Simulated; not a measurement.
**ZrS2: uniaxial strain ε_xx = −2.50 %**

Take ZrS$_{2}$ in the CdI2 type structure (space group P-3m1, No. 164; a = 3.5781 Å, c = 5.5401 Å; layered, stacked along the Cartesian z axis) as the base. Axes: x lies along a and z along c of the hexagonal cell.

One thing is altered: the cell is compressed by 2.50 % along x with no lateral relaxation; the atoms relax in the strained cell.

Level of theory: PBEsol-D3(BJ), PAW, cutoff 420 eV, no spin-orbit coupling. Settings: 11×11×6 k-points, 0.05 eV Fermi–Dirac smearing.

- Volume per atom = 19.96 Å³ (base 20.48 Å³)
- Energy relative to the base (free energy F) = +6.1 meV/atom
- Pressure (mean of the normal stresses, compression positive) = 1.63 GPa (base 0.00 GPa)
- Band gap = 0.09 eV (base 0.29 eV)
- Gap character = indirect, Γ → M₂
- Valence-band top at Γ (three highest levels, from the VBM) = 0.00, -0.21, -0.38 eV (base 0.00, -0.35, -0.35 eV)
- Largest internal atomic displacement = 0.025 Å
- Stress (xx, yy, zz, yz, xz, xy; compression positive) = (3.87, 0.71, 0.32, -0.12, 0.00, 0.00) GPa

No phonon test of stability was made. A zero or small gap of ZrS2 can be the functional's error rather than a property of the material. Labels are those of the standard path for the cell's own space group.
